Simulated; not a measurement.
An input (PBEsol (PAW, no spin-orbit coupling)):

Input:
```yaml
crystal:
  lattice:
    - [-3.8751012801, 3.8751012801, 2.9177030801]
    - [3.8751012801, -3.8751012801, 2.9177030801]
    - [3.8751012801, 3.8751012801, -2.9177030801]
  atoms:
    - { symbol: Zn, position: [0.75, 0.25, 0.5] }
    - { symbol: Zn, position: [0, 0, 0] }
    - { symbol: Ge, position: [0.25, 0.75, 0.5] }
    - { symbol: Ge, position: [0.5, 0.5, 0] }
    - { symbol: In, position: [0.375, 0.37793809, 0.50293809] }
    - { symbol: In, position: [0.875, 0.87206191, 0.49706191] }
    - { symbol: In, position: [0.62206191, 0.125, 0.99706191] }
    - { symbol: In, position: [0.12793809, 0.625, 0.00293809] }
basis: { ecutwfc: 420, ecutrho_ratio: 4, xc_grid: 2, fft_grid_basis: typed }
kpoints: { mp_grid: { grid: [10, 10, 10] } }
hamiltonian:
  xc: pbesol
  dispersion: none
  pseudopotentials: { kind: paw }
scf: { occupations: { method: fermi_dirac, width: 0.05 }, convergence: { dr2_threshold: 0.0000000008 } }
output: { forces: true, stress: true }
checkpoint: { write: state.ck, write_every: 1000 }
```

**Question.** Which set-up lines will the program print for symmetry, k-points, plane waves at Γ and bands?

**Answer.** Space group I-42d (ITA 122) with 8 operations, k-points 102 of 1000, 3405 plane waves at Γ, 60 bands.

Swap products start from the parent's structure and symmetry; they can be hypothetical, and stability was not tested. ZnIn2Ge changed shape or symmetry markedly on relaxing and may have left the parent's structure type.
